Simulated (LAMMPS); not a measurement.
One boundary with several potentials: a symmetric tilt boundary about [1-10] in Cu (fcc), boundary plane (774) of one grain on (-7-74) of the other, Σ57.

Models:
- EAM-type AlCu.eam.alloy: classical force field (static), pair style eam/alloy, file AlCu.eam.alloy (LAMMPS); Cai and Ye, Phys Rev B, 54, 8398-8410 (1996)
- EAM-type CuNi.eam.alloy: classical force field (static), pair style eam/alloy, file CuNi.eam.alloy (LAMMPS); Onat and Durukanoglu, J Phys Cond Matt, 26, 035404 (2014)
- EAM-type smf7: classical force field (static), pair style eam, the elements' _smf7.eam files (smf7) (LAMMPS); Foiles, Phys Rev B 32, 7685 (1985)
- EAM-type universal-3 set of Foiles, Baskes and Daw: classical force field (static), pair style eam, the elements' _u3.eam files (universal-3 set of Foiles, Baskes and Daw) (LAMMPS); Foiles et al, Phys Rev B, 33, 7983 (1986)

```
potential                                               energy  excess volume  lattice constant
--------------------------------------------------  ----------  -------------  ----------------
EAM-type AlCu.eam.alloy                             0.713 J/m²         0.39 Å           3.615 Å
EAM-type CuNi.eam.alloy                             0.828 J/m²         0.26 Å           3.615 Å
EAM-type smf7                                       0.793 J/m²         0.26 Å           3.615 Å
EAM-type universal-3 set of Foiles, Baskes and Daw  0.805 J/m²         0.25 Å           3.615 Å
```

Caution (row EAM-type AlCu.eam.alloy): the lowest energy was reached by one start only, an anneal at 1018 K in a cell doubled along the tilt axis, so a lower structure may have been missed. The next-best start gave 0.788 J/m². The other rows' structures come from starts without an anneal in the single cell, so this row's lower energy and larger excess volume can't be put down to the potential alone.
